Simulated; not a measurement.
Defect migration in beta Ge3N4: N vacancy, charge state -1. The step: one N atom jumps into the vacancy from a nearby N site (strongly reconstructed ends); the atom moves 2.87 Å along (-0.35, -0.36, -0.02) of the unit cell; the moving atom starts with neighbours 2 Ge at 1.85, Ge at 2.02 Å and ends with 2 Ge at 1.85, Ge at 1.89 Å. A PBE band (plane-wave PAW, one k-point at (0.250, 0.250, 0.250), 84 host sites, 92 SCF runs with any check of the saddle's order, static, no finite-size correction) gives a forward barrier of 2.43 eV. The saddle point's order was not checked. The charge state is imposed; whether it is stable for some Fermi level was not computed. Forms of the defect that were not tried may lie lower. The start lies 0.25 eV above the lowest site run (PBE). The order of the sites in energy changes with the mesh.

Single points at the band's start and saddle point can refine it. Rough cost of one point, in units of the band's mean SCF on the same machine:

| Level | Cost of one point |
|---|---|
| PBE, a 2×2×2 k-point mesh shifted by half a step along c | about 5 |
| r2SCAN at 500 eV, one k-point at (0.250, 0.250, 0.250) | about 3 |

Q: Which of these move the barrier by more than 0.1 eV, and how far does each move it?

A: PBE, a 2×2×2 k-point mesh shifted by half a step along c: 0.00 eV; r2SCAN at 500 eV, one k-point at (0.250, 0.250, 0.250): +0.48 eV. Each functional is compared with PBE at the same k-points.

The program is a quantum-chemistry and plane-wave code.
